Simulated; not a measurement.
Base system: SiO$_{2}$ in the CdI2 type structure (space group P-3m1, No. 164; a = 2.6699 Å, c = 4.5093 Å; a hypothetical phase, not in the database extracts checked; layered, stacked along the Cartesian z axis).

One thing is altered: the layers are restacked (one layer a cell, next layer shifted by a/√3 the other way, start R-3m; a/√3 is a third of the long diagonal of a hexagonal layer's cell, and shifts in brackets are in units of the in-plane vectors) and relaxed.

Levels (PAW, earlier PAW set): PBEsol-D3(BJ) (420 eV, no SOC); PBEsol+SOC (420 eV, with spin-orbit coupling).

The geometry is relaxed with PBEsol-D3(BJ).

| Quantity | Value |
|---|---|
| PBEsol-D3(BJ) band gap | 6.30 eV |
| PBEsol-D3(BJ) gap character | indirect, Γ–S₀ (32 % along) → Γ |
| PBEsol-D3(BJ) width of the top valence band | 1.68 eV |

Question: Predict the band gap, gap character, width of the top valence band and electron mass from PBEsol+SOC.

Answer: The band gap is still 6.30 eV; the gap character (in this cell's own zone, which can be folded) remains indirect, Γ–S₀ (32 % along) → Γ; the width of the top valence band remains 1.68 eV; the electron mass is 0.76 mₑ along c, 0.38 mₑ across (at Γ).

Single points use the geometry relaxed with PBEsol-D3(BJ). The spin-orbit shifts are approximate. Effective masses come from finite differences of ±0.01 Å⁻¹. Stability against distortions was not tested. Labels are those of the standard path for the cell's own space group.
